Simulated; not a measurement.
Consider MgSe in the rock salt structure (space group Fm-3m, No. 225; a = 5.472 Å).

Level of theory: r2SCAN, no spin-orbit coupling.

One change was made to it. Results:

The width of the top valence band rises by 0.092 eV to 2.57 eV; the electron mass changes from 0.48 mₑ along k, 0.25 mₑ across (at X) to 0.49 mₑ along k, 0.25 mₑ across (at X); the hole mass (degenerate bands, along [100]) goes from 0.20, 0.79, 0.79 mₑ (at Γ) to 0.20, 0.77, 0.77 mₑ (at Γ); the lattice parameter a decreases by 0.054 Å to 5.418 Å; the band gap increases by 0.05 eV (2.48 eV → 2.53 eV).

Question: Which change produced these results?
A) pressure −1 GPa
B) pressure 0.9 GPa
C) pressure 15 GPa
D) pressure 2.1 GPa
E) pressure 9 GPa

Answer: D, pressure 2.1 GPa. For comparison, the electron mass in the other runs: pressure 0.9 GPa gives 0.48 mₑ along k, 0.25 mₑ across (at X); pressure 15 GPa gives 0.51 mₑ along k, 0.25 mₑ across (at X); pressure −1 GPa gives 0.48 mₑ along k, 0.25 mₑ across (at X); pressure 9 GPa gives 0.50 mₑ along k, 0.25 mₑ across (at X).

Load acts through the strain it causes; cell and atoms are relaxed under it. Effective masses come from finite differences of ±0.01 Å⁻¹. Along k means along the line from Γ to the band edge. No phonon test of stability was made. Competing high-pressure phases were not computed.
